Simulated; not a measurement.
## A computed series for Cu: response to strain

Consider Cu in the fcc (Cu type) structure (space group Fm-3m, No. 225; a = 3.518 Å; relaxed with 0.1 eV smearing). Axes: x, y, z lie along the cube axes.

Strains are applied to the cell and any free atomic positions relax; under biaxial strain the out-of-plane vector relaxes too.

Calculations: LDA, scalar-relativistic without spin-orbit coupling.

Candidates:
(a) biaxial strain +0.50 %, plane normal [001], relaxed out of plane
(b) biaxial strain +1.50 %, plane normal [001], relaxed out of plane
(c) biaxial strain −1.50 %, plane normal [001], relaxed out of plane
(d) biaxial strain −3.00 %, plane normal [001], relaxed out of plane

Problem. Order them by out-of-plane strain, lowest first.

Solution. (b) biaxial strain +1.50 %, plane normal [001], relaxed out of plane (-2.18 %), (a) biaxial strain +0.50 %, plane normal [001], relaxed out of plane (-0.72 %), (c) biaxial strain −1.50 %, plane normal [001], relaxed out of plane (+2.09 %), (d) biaxial strain −3.00 %, plane normal [001], relaxed out of plane (+4.11 %)

Stability against distortions was not tested. The final runs are not spin-polarised.
